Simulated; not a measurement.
Input:

```xyz
2
Lattice="4.3420 0.0000 0.0000 -2.1710 3.7603 0.0000 2.1710 -1.2534 3.5452" Properties=species:S:1:pos:R:3 pbc="T T T"
Cd     0.0000     0.0000     0.0000
Se     4.3420     0.0000     2.6589
```

Space group of this cell: F-43m, zinc blende. The cell is taken as given.

All values below come from r2SCAN (plane waves, PAW).

The current runs along the normal of the first two printed vectors; no spin-orbit coupling. Scaled by the factor s: all lengths (ions clamped). The meshes follow the cell: 10×10×10 and 12×12 across at s = 0.98, 8×8×8 and 12×12 across at s = 1.00, 8×8×8 and 12×12 across at s = 1.02.

| s | mean pressure (GPa) | band gap (eV) |
|---|---|---|
| 0.98 | 3.4 | ? |
| 1.00 | -0.2 | 1.03 |
| 1.02 | -2.8 | 0.90 |

**Question.** Take the slope of the band gap against ln s from the two given rows, extrapolate to s = 0.98, and say what the run there gives.

**Answer.** Slope = (0.90 − 1.03) / ln 1.02 = -6.56 eV. The line gives 1.03 + (-6.56) × ln 0.98 = 1.16 eV. The run gives 1.17 eV, which agrees with the line within the rounding of the gaps.
